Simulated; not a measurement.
Here is the system:

End structure of W on a Ni site (middle of the slab) in a 3x3 cell of the 1x1 (111) surface of fcc Ni, ferromagnetic:

```xyz
36
Lattice="7.4657 0.0000 0.0000 -3.7329 6.4655 0.0000 0.0000 0.0000 25.5000" Properties=species:S:1:pos:R:3 pbc="T T T"
Ni     0.0000     1.4368     9.7295
Ni    -1.2443     3.5919     9.7295
Ni    -2.4886     5.7471     9.7295
Ni     2.4886     1.4368     9.7295
Ni     1.2443     3.5919     9.7295
Ni     0.0000     5.7471     9.7295
Ni     4.9771     1.4368     9.7295
Ni     3.7329     3.5919     9.7295
Ni     2.4886     5.7471     9.7295
W      1.2443     0.7184    11.7377
Ni    -0.0016     2.8822    11.7609
Ni    -1.2376     5.0230    11.7609
Ni     3.7412     0.7155    11.7609
Ni     2.4902     2.8822    11.7609
Ni     1.2443     5.0287    11.7565
Ni     6.2131     0.7155    11.7609
Ni     4.9771     2.8736    11.7438
Ni     3.7262     5.0230    11.7609
Ni    -0.0115    -0.0067    13.8121
Ni    -1.2481     2.1573    13.7950
Ni    -2.4886     4.3060    13.7950
Ni     2.5001    -0.0067    13.8121
Ni     1.2443     2.1685    13.8121
Ni     0.0048     4.3131    13.8105
Ni     4.9771    -0.0055    13.8105
Ni     3.7366     2.1573    13.7950
Ni     2.4838     4.3131    13.8105
Ni    -0.0021     1.4380    15.8128
Ni    -1.2438     3.5922    15.8033
Ni    -2.4886     5.7447    15.8128
Ni     2.4907     1.4380    15.8128
Ni     1.2443     3.6001    15.8376
Ni     0.0070     5.7430    15.8376
Ni     4.9771     1.4363    15.8033
Ni     3.7324     3.5922    15.8033
Ni     2.4815     5.7430    15.8376
```

Set-up: 36 atoms, 6.0 Å thick at the start (thin: gaps and levels are the slab's own); mesh 5x5x1; 0.1 eV smearing; dipole correction on; 9 atoms held, the rest relaxed; held to the start's symmetry, so lower structures may exist; spin-polarised, no spin-orbit, no U.

Predict the work function of the top face from PBE.

5.08 eV

What formation energy against fcc Ni, ferromagnetic, bcc W does PBE give?

-0.30 eV

Give the change of the step from the bottom to the top vacuum level, against the clean slab at the level PBE.

0.031 eV

Predict the change of the work function from PBE.

0.000 eV
